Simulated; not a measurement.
A periodic model of amorphous Si22O22C11N11H8:

```
CELL_PARAMETERS angstrom
      9.84473     0.00000     0.00000
      0.00000     9.84473     0.00000
      0.00000     0.00000     9.84473
ATOMIC_POSITIONS crystal
  Si 0.14640 0.29048 0.44759
  Si 0.58629 0.40225 0.54004
  Si 0.40730 0.97585 0.76292
  Si 0.87141 0.34504 0.63999
  Si 0.56249 0.78950 0.97852
  Si 0.78958 0.21611 0.89567
  Si 0.08000 0.23930 0.92480
  Si 0.30029 0.00534 0.46852
  Si 0.94760 0.72200 0.33512
  Si 0.28119 0.38455 0.95793
  Si 0.08766 0.89278 0.86094
  Si 0.40519 0.98652 0.14987
  Si 0.14542 0.83601 0.53209
  Si 0.82052 0.72435 0.79646
  Si 0.70129 0.62129 0.48706
  Si 0.28271 0.66079 0.05846
  Si 0.87399 0.83286 0.07868
  Si 0.51668 0.25109 0.07799
  Si 0.26386 0.57850 0.37235
  Si 0.53943 0.59209 0.19306
  Si 0.58669 0.21351 0.67910
  Si 0.44733 0.18645 0.37501
  O  0.44191 0.37292 0.99135
  O  0.66728 0.22381 0.00868
  O  0.08481 0.26029 0.28366
  O  0.44313 0.84750 0.85664
  O  0.22424 0.61924 0.21223
  O  0.41029 0.12812 0.06015
  O  0.39813 0.95130 0.59793
  O  0.81170 0.06514 0.33763
  O  0.22928 0.70212 0.48222
  O  0.98975 0.76884 0.17908
  O  0.18834 0.45096 0.45291
  O  0.93566 0.80640 0.91291
  O  0.67087 0.76790 0.84504
  O  0.21015 0.29908 0.83154
  O  0.54364 0.91939 0.08754
  O  0.23314 0.54239 0.95036
  O  0.99725 0.82839 0.45572
  O  0.87509 0.06628 0.90541
  O  0.51946 0.10024 0.77572
  O  0.51689 0.27012 0.24547
  O  0.11749 0.84082 0.70198
  O  0.53662 0.37630 0.69985
  C  0.44633 0.56910 0.35392
  C  0.69057 0.70016 0.21822
  C  0.90131 0.44135 0.80654
  C  0.01505 0.06838 0.88694
  C  0.96627 0.11755 0.53165
  C  0.21209 0.83354 0.00732
  C  0.92212 0.34888 0.92491
  C  0.76584 0.70430 0.33730
  C  0.18391 0.30930 0.20533
  C  0.88312 0.08716 0.42947
  C  0.77078 0.44458 0.52040
  N  0.25321 0.93030 0.08293
  N  0.45702 0.66625 0.05683
  N  0.72337 0.74525 0.09100
  N  0.53753 0.54732 0.45753
  N  0.28465 0.18530 0.46634
  N  0.40957 0.01744 0.32384
  N  0.86766 0.56484 0.82221
  N  0.00548 0.25802 0.55374
  N  0.75769 0.22590 0.72311
  N  0.56154 0.22800 0.50194
  N  0.17268 0.29724 0.07315
  H  0.61299 0.46616 0.14923
  H  0.27295 0.03015 0.80866
  H  0.85430 0.79668 0.66964
  H  0.86566 0.97763 0.10857
  H  0.98224 0.04121 0.61010
  H  0.01169 0.58911 0.36164
  H  0.79688 0.40853 0.41743
  H  0.91185 0.40212 0.02236
```

Methods: PBE, scalar-relativistic without spin-orbit coupling; r2SCAN, scalar-relativistic without spin-orbit coupling; HSE06, scalar-relativistic without spin-orbit coupling. Neutral PBE cell, which sets geometry, pressure and energy: sampling: a 2×2×2 Γ-centred mesh; Fermi-Dirac width 0.02 eV; collinear spin, started from a total moment of 1 μB. In the spin-polarised cell the level spacing at the Fermi energy can part levels of unlike spin. Exact exchange is cut at the faces of this 10 Å cell, which leaves hybrid gaps a finite-size error.

Preparation: random packing, a CHGNet melt and quench, and a DFT relaxation. O and N atoms were pushed apart under 1.9 Å during the dynamics, to hinder bonds among them. The hot cell started wider than the set density and was brought back towards it in steps. It is the lowest in DFT energy of 2 quenches. It is a model cell: composition and starting density were chosen by hand, and all elements were melted together. No dispersion term was used. Its density started from a set value of 2.20 and ended at 2.20 g/cm³. The quench (nominally 590 K/ps over its main leg) was far faster than any real one, so the model tends to hold more defects than a real film. A cell of this size samples the disorder only roughly. The volume was held where the preparation left it.

Q: Give the pressure and the spacing of the highest filled and lowest empty levels.

A: 
```yaml
Pressure on a 2×2×2 Γ-centred mesh: 1.39 GPa
Largest force and stress component on that mesh (the relaxation ran on the zone centre alone): 0.09 eV/Å and 4.1 GPa
Level spacing at the Fermi energy on a 2×2×2 Γ-centred mesh (PBE): 0.37 eV
Level spacing at the Fermi energy at the zone centre (PBE): 0.37 eV
Level spacing at the Fermi energy at the zone centre (r2SCAN): 0.77 eV
Level spacing at the Fermi energy at the zone centre (HSE06): 1.39 eV
Distance between the nearest levels spread over more than a fifth of the atoms or a third of the atoms of their main element (six at least) (PBE, zone centre): 1.11 eV
net_moment: 1.00 μB (unpaired spins of both signs, a broken-symmetry state)
```

Q: At PBE and the zone centre, how localised are the states just below and above the Fermi level (participation number: the atoms over which a state spreads)?

A: The highest filled state is spread over 7.9 atoms' worth, largest on Si15, with weights by element (charge in smoothed Voronoi cells) Si 0.38, C 0.35, N 0.13. The lowest empty state is spread over 5.1 atoms' worth, largest on C48, with weights by element (charge in smoothed Voronoi cells) C 0.51, O 0.25, Si 0.13.

At PBE the levels at the empty edge of the gap are localised (band-tail or defect states), and the nearest spread-out levels lie 1.1 eV apart at the zone centre.

Cut-offs for bonds: Si-Si 2.60 Å, Si-O 1.98 Å, Si-C 2.19 Å, Si-N 2.14 Å, Si-H 1.72 Å, O-O 1.58 Å, O-C 1.58 Å, O-N 1.64 Å, O-H 1.16 Å, C-C 1.78 Å, C-N 1.66 Å, C-H 1.32 Å, N-N 1.70 Å, N-H 1.22 Å, H-H 0.90 Å. Two cations that share two anions don't count as bonded, nor two that share one unless they lie closer than Si-Si 2.38 Å, Si-C 2.00 Å, C-C 1.63 Å.

A PBE run started with 1 μB on atoms that lack a bond or may hold spare charge kept moments, at no lower energy.
